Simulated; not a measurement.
Adsorption energy and surface dipole of O on the 1x1 (110) surface of tetragonal MoSi2 (cut with top plane Mo + 2 Si), one in a 1x1 cell, started at the site 'hollow Mo-Si-Si #2', worked from the runs' numbers; total energies count from the potentials' own zero.

Host crystal: tetragonal MoSi2, a metal or without a clear band gap (PBE).

The numbers are results of PBE (plane waves to 420 eV, PAW), not measurements.

Set-up: 13 atoms, 6.8 Å thick at the start under the adsorbate (thin: gaps and levels are the slab's own); mesh 8x8x1; 0.1 eV smearing; dipole correction on; 6 atoms held, the rest relaxed; held to the start's symmetry, so lower structures may exist; no spin, no spin-orbit, no U, no dispersion correction. At the end it is bonded to Mo + 2 Si. In PBE it is, or lies within 0.03 eV of, the lowest of the starts that converged.

| quantity | value |
|---|---|
| slab with the adsorbate | -25479.633 eV |
| clean slab, same cell and mesh | -24911.679 eV |
| reference, ½ O2(g) | -564.968 eV |
| area of the cell | 17.91 Å² |
| change of the step from the bottom to the top vacuum level | 0.611 eV |

Q: What is the adsorption energy against this reference?

A: E(slab + adsorbate) − E(slab) − E(reference) = -2.99 eV, so in this state the adsorbate is more stable than in the reference, at a coverage of 5.58 a nm².

Q: What dipole does adsorption add to the slab along the outward normal (Helmholtz relation, ε₀ = 0.005526 e/(V·Å))?

A: p = −ε₀·A·ΔV = -0.061 e·Å = -0.29 D; its negative end points to the vacuum, which raises the vacuum level.
